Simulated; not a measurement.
Consider CsPbBr₃ in the cubic perovskite structure (space group Pm-3m, No. 221; a = 5.8721 Å).

Modification: full substitution Cs → Na; the structure is relaxed again.

Levels (PAW, earlier PAW set): PBEsol (420 eV, scalar-relativistic without spin-orbit coupling); r2SCAN (500 eV, spin-orbit coupling left out); HSE06 (420 eV, no spin-orbit coupling); PBEsol+SOC (420 eV, with spin-orbit coupling).

One geometry, relaxed with PBEsol, under each level:

```tsv
level	band gap	lowest conduction level above the VBM at special points	pressure
PBEsol	1.41 eV	Γ 1.41 eV; R 1.41 eV; M 1.96 eV; X 2.43 eV	0.00 GPa
r2SCAN	1.87 eV	Γ 1.89 eV; R 1.87 eV; M 2.40 eV; X 2.87 eV	0.74 GPa
HSE06	…	…	–
PBEsol+SOC	0.17 eV	Γ 1.34 eV; R 0.17 eV; M 1.13 eV; X 2.09 eV	-0.11 GPa
```

**Question.** Give the withheld HSE06 results.

**Answer.** 
- HSE06, band gap: 1.99 eV
- HSE06, lowest conduction level above the VBM at special points: Γ 1.99 eV; R 2.08 eV; M 2.63 eV

Single points use the geometry relaxed with PBEsol. Their cutoffs differ, which shifts pressures a little. HSE06 was sampled on its mesh, a few special points and the semilocal edge points, so its gap is an upper bound. Differences between runs with and without spin-orbit coupling are approximate. With Pb present, leaving out spin-orbit coupling can change the band edges. Stability against distortions was not tested. As relaxed here, NaPbBr3 is a hypothetical phase, not in the database extracts checked. Many cubic perovskites are stable only at high temperature; tilts and polar distortions were not tested. This is not the structure that CsPbBr3 has at room temperature and ambient pressure. Of these levels, only the one with spin-orbit coupling gives NaPbBr3 a small gap (0.17 eV).
